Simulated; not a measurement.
Unnamed-code run on CuNiO₂ (C2/m, 4 atoms in the cell): self-consistent single point.

Level of theory: LDA (PW92), PAW files made with PBE (plane waves; the unnamed code).

The change in words: lattice scaled by 0.98. Reference geometry:
```
CELL_PARAMETERS angstrom
      2.70601    -1.41131     0.00000
      2.70601     1.41131     0.00000
     -2.68483     0.00000     4.92926
ATOMIC_POSITIONS crystal
  Cu 0.00000 0.00000 0.00000
  Ni 0.00000 0.00000 0.50000
  O  0.57092 0.57092 0.26870
  O  0.42908 0.42908 0.73130
```
Moments meant for the start (each program seeds them in its own way; μB, in the order of the atoms Cu Ni O O): 1.0 2.0 0.0 0.0.

Reference input (self-consistent single point, DFT, LDA (PW92), plane waves, PAW files made with PBE): kpoints.mp_grid.grid = 8 8 4; hamiltonian.xc = lda; hamiltonian.pseudopotentials = {kind: paw} (the program's default PAW files); magnetization.spin_polarized = true; scf.occupations.method = fermi_dirac; scf.occupations.width = 0.01 Ry. This run's input differs from it in these lines:

```diff
@@ -2,5 +2,5 @@
   lattice:
-    - [2.706013, -1.411309, 0.000000]
-    - [2.706013, 1.411309, 0.000000]
-    - [-2.684828, 0.000000, 4.929255]
+    - [2.651893, -1.383083, 0.000000]
+    - [2.651893, 1.383083, 0.000000]
+    - [-2.631131, 0.000000, 4.830670]
   atoms:
```

Log, with long lists cut:

```
SCF iter   1: F=—  HF=-13435.478090 eV  |F-HF|=—  |Δ(HF+E_count)|=         —  Δρ=1.95e-1 (↑6.56e-2 ↓1.95e-1)  dr2=1.19e1  dr2_m=3.41e0  M=0.793 μB ∫|m|=0.923 μB  β_m=0.30  ethr=3.10e-3  ⟨swp⟩=4.8  Hψ=17307  notcnv=0
Mixer restart at iter 1: flushing history
all-band conjugate gradients solve this SCF's bands
preconditioner: auto → Kerker (q_TF=auto, 2.880 Å⁻¹)
spin=Collinear: Kerker preconditioning applied to the charge; magnetization (m = ρ↑ − ρ↓) channel mixes plain (no charge-response kernel on spin).
   [... lines left out ...]
SCF iter  14: F=—  HF=-13436.927847 eV  |F-HF|=—  |Δ(HF+E_count)|=  1.22e-10  Δρ=5.24e-6 (↑5.20e-6 ↓5.24e-6)  dr2=2.73e-8  dr2_m=5.38e-10  M=0.956 μB ∫|m|=1.352 μB  β_m=0.81  ethr=4.64e-10  ⟨swp⟩=2.0  Hψ=7092  notcnv=0  defer=243
SCF iter  15: F=-13436.927847 eV  HF=-13436.927847 eV  |F-HF|=5.38e-10  |Δ(HF+E_count)|=   4.06e-9  Δρ=2.53e-6 (↑1.16e-6 ↓2.53e-6)  dr2=2.73e-9  dr2_m=2.33e-10  M=0.956 μB ∫|m|=1.352 μB  ethr=5.58e-11  ⟨swp⟩=7.2  Hψ=20530  notcnv=0
SCF 1 converged in 15 iterations: F = -13436.927847 eV  dr2 = 2.73e-9
WARN: the starting moments were not kept: 1 of 2 ended reversed and 1 kept their direction, counting a site from 0.1 of the cell's largest site moment …
Magnetization: 0.9556 μB (24.9778 up, 24.0222 down)
   [... lines left out ...]
Absolute magnetization: 1.3485 μB (∫|ρ↑−ρ↓|, with the PAW one-centre terms)
Free energy (F): -13436.927847 eV
Fermi energy:    14.329392 eV
   [... lines left out ...]
  atom   4  O     -0.23760094    -0.00000000    -0.77737856
--- Stress (GPa, compression-positive) ---
       -3.514178       0.000000      -2.404674
        0.000000       4.895862      -0.000000
       -2.404672      -0.000000       3.263219
  P = ⅓ Tr σ = 1.5483 GPa (15.483 kbar)
  The stress holds the Pulay correction. Without it, at fixed plane waves, as pw.x and ABINIT print it: P = 0.8767 GPa
```

The run converged in 15 iterations. Against the reference run the free energy drops by 17.5 meV/atom, the pressure goes from -10.97 to 1.55 GPa, the largest force goes from 0.714 to 0.813 eV/Å and the size of the net moment hardly changes (0.25 to 0.24 μB/atom).

The starting cell comes from a database of computed structures (which also holds hypothetical and non-ambient phases and stackings), without a prior relaxation at this level. Its lattice was rescaled by a random factor within 2.5 % of one. For this run, on top of that: lattice scaled by 0.98. The small Cu moment ended opposite to that of Ni (-0.17 against 0.95 μB). With one Cu and one Ni in the cell, magnetic orders that need a larger cell were not tried. The program warned that a starting moment was not kept. The unnamed code's pressure includes its estimate of the finite-basis (Pulay) stress. Without the estimate this run gives 0.88 GPa.

Keys are those of the unnamed code.
